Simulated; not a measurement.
Start of a relaxation of Ga(As,Sb) alloy cell Ga8As7Sb (zinc blende start), prepared with a machine-learned potential:

```yaml
crystal:
  lattice:
    - [0.00391, 5.81371, 5.81355]
    - [5.81302, 0.00385, 5.81360]
    - [5.81167, 5.81242, 0.00520]
  atoms:
    - { symbol: Ga, position: [0.00254, 0.01013, 0.99027] }
    - { symbol: Ga, position: [0.99864, 0.99961, 0.49829] }
    - { symbol: Ga, position: [0.99101, 0.49815, 0.99254] }
    - { symbol: Ga, position: [0.99436, 0.49913, 0.51257] }
    - { symbol: Ga, position: [0.50054, 0.00178, 0.99721] }
    - { symbol: Ga, position: [0.50287, 0.00619, 0.49565] }
    - { symbol: Ga, position: [0.51007, 0.49661, 0.99539] }
    - { symbol: Ga, position: [0.50528, 0.50126, 0.50001] }
    - { symbol: As, position: [0.12709, 0.12423, 0.12247] }
    - { symbol: As, position: [0.12709, 0.12716, 0.61879] }
    - { symbol: Sb, position: [0.12270, 0.62271, 0.12516] }
    - { symbol: As, position: [0.12977, 0.62376, 0.62258] }
    - { symbol: As, position: [0.62784, 0.12448, 0.11959] }
    - { symbol: As, position: [0.62641, 0.12960, 0.62183] }
    - { symbol: As, position: [0.62179, 0.62659, 0.12566] }
    - { symbol: As, position: [0.62382, 0.63315, 0.62163] }
```

These are PBE (plane waves to 420 eV, PAW) values and carry that method's errors. Scalar-relativistic, without spin–orbit coupling. Its k-point mesh 4×4×4, Fermi–Dirac width 0.01 eV.

Held fixed: nothing of the cell; free forces relaxed under 0.03 eV/Å.

What does it relax into, and how much energy is released?

The energy falls by 0.024 eV. The end is a cubic zinc blende supercell with full tetrahedral symmetry about the Sb atom, to within the small scatter that the relaxation leaves. The Ga atoms next to Sb are pushed outward.

```yaml
crystal:
  lattice:
    - [-0.00047, 5.80881, 5.80883]
    - [5.80997, -0.00078, 5.80914]
    - [5.80877, 5.80792, 0.00042]
  atoms:
    - { symbol: Ga, position: [0.99647, 0.01485, 0.99297] }
    - { symbol: Ga, position: [0.99978, 0.00176, 0.49787] }
    - { symbol: Ga, position: [0.99606, 0.49711, 0.99293] }
    - { symbol: Ga, position: [0.99619, 0.49712, 0.51093] }
    - { symbol: Ga, position: [0.50103, 0.00188, 0.99661] }
    - { symbol: Ga, position: [0.50101, 0.00195, 0.49777] }
    - { symbol: Ga, position: [0.51402, 0.49694, 0.99312] }
    - { symbol: Ga, position: [0.50125, 0.50051, 0.49781] }
    - { symbol: As, position: [0.12560, 0.12671, 0.12237] }
    - { symbol: As, position: [0.12562, 0.12672, 0.62253] }
    - { symbol: Sb, position: [0.12563, 0.62649, 0.12242] }
    - { symbol: As, position: [0.12578, 0.62637, 0.62250] }
    - { symbol: As, position: [0.62606, 0.12659, 0.12230] }
    - { symbol: As, position: [0.62577, 0.12651, 0.62251] }
    - { symbol: As, position: [0.62572, 0.62646, 0.12234] }
    - { symbol: As, position: [0.62584, 0.62652, 0.62265] }
```
